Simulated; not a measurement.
# A computed series for Lu: response to strain

Take Lu in the hcp (Mg type) structure (space group P6_3/mmc, No. 194; relaxed with 0.1 eV smearing) as the base.

```cif
data_Lu2
_chemical_formula_sum 'Lu2'
_space_group_name_H-M_alt 'P 1'
_space_group_IT_number 1
_cell_length_a 3.44317
_cell_length_b 3.44317
_cell_length_c 5.36685
_cell_angle_alpha 90.000
_cell_angle_beta 90.000
_cell_angle_gamma 120.000
loop_
_space_group_symop_operation_xyz
  'x, y, z'
loop_
_atom_site_label
_atom_site_type_symbol
_atom_site_fract_x
_atom_site_fract_y
_atom_site_fract_z
_atom_site_occupancy
Lu1 Lu 0.66667 0.33333 0.75000 1
Lu2 Lu 0.33333 0.66667 0.25000 1
```

Strains are applied to the cell and any free atomic positions relax.

All numbers come from PBEsol, no spin-orbit coupling.

Notes on the quantities. energy relative to the base: free energy F; pressure: mean of the normal stresses, compression positive.

| change | energy relative to the base | pressure | shortest interatomic distance |
|---|---|---|---|
| base | 0 meV/atom | 0.0 GPa | 3.340 Å |
| isotropic strain −3.00 % | +37 meV/atom | 5.3 GPa | 3.239 Å |
| isotropic strain −2.50 % | +25 meV/atom | 4.3 GPa | 3.256 Å |
| isotropic strain −2.00 % | +16 meV/atom | 3.3 GPa | 3.273 Å |
| isotropic strain −1.50 % | +8.9 meV/atom | 2.4 GPa | 3.289 Å |
| isotropic strain −1.00 % | +3.9 meV/atom | 1.6 GPa | 3.306 Å |
| isotropic strain −0.50 % | ___ | ___ | 3.323 Å |
| isotropic strain +2.00 % | +15 meV/atom | -2.7 GPa | 3.406 Å |
| isotropic strain +2.50 % | +23 meV/atom | -3.2 GPa | 3.423 Å |
| isotropic strain +3.00 % | +32 meV/atom | -3.8 GPa | 3.440 Å |

Q: Complete the table.

A: 
- isotropic strain −0.50 %, energy relative to the base: +1.0 meV/atom
- isotropic strain −0.50 %, pressure: 0.8 GPa

Stability against distortions was not tested.
